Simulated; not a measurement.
The reference is GaAs in the zinc blende structure (space group F-43m, No. 216; a = 5.746 Å). Axes: x, y, z lie along the cube axes.

Computed with PBE/PAW, no spin-orbit coupling.

The change: biaxial strain −0.83 %, plane normal [111], relaxed out of plane (Cartesian); in-plane vectors clamped, the third vector and the atoms free.

Task: What happens to the ratio −ε⊥/ε∥ and in-plane stress?

Result: The ratio −ε⊥/ε∥ comes out as 0.41; the mean in-plane stress (compression positive) comes out as +1.2 GPa.

No phonon test of stability was made.
